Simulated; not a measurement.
The reference is GaAgS₂ in the chalcopyrite structure (space group I-42d, No. 122; a = 5.6513 Å, c = 10.4988 Å).

Levels (PAW): PBEsol (420 eV, no SOC); HSE06 (420 eV, spin-orbit coupling left out).

The geometry is relaxed with PBEsol.

```
Property           Value
---------------  -------
PBEsol band gap  0.93 eV
```

**Question.** What does HSE06 give at this geometry for the band gap?

**Answer.** The band gap goes up by 1.25 eV (0.93 eV → 2.18 eV).

Single points use the geometry relaxed with PBEsol. Whether these cells are dynamically stable was not tested.
